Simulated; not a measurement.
The reference is CuI in the zinc blende structure (space group F-43m, No. 216; a = 6.021 Å).

Method: r2SCAN, PAW, 500 eV (spin-orbit coupling left out), earlier PAW set.

For the base:

- Band gap: 1.67 eV
- Hole mass: 0.29, 0.71, 0.71 mₑ (at Γ)
- Volume per atom: 27.28 Å³

Modification: every I is replaced by Cl; the structure is relaxed again.

Tabulated Pauling electronegativity and covalent radius: I 2.66, 1.39 Å; Cl 3.16, 1.02 Å.

Question: What happens to the band gap?

Answer: The band gap shrinks by 0.703 eV to 0.96 eV.

Question: What does the calculation give for the hole mass after the change?

Answer: The hole mass (degenerate bands, along [100]) changes from 0.29, 0.71, 0.71 mₑ (at Γ) to 0.60, 1.5, 1.5 mₑ (at Γ).

Question: Predict the new volume per atom.

Answer: The volume per atom decreases by 8.066 Å³ (27.28 Å³ → 19.22 Å³).

With I present, leaving out spin-orbit coupling can change the band edges. Masses are band curvatures over ±0.01 Å⁻¹ around the edge. Stability against distortions was not tested. No Hubbard U is applied. All final runs are without spin polarisation.
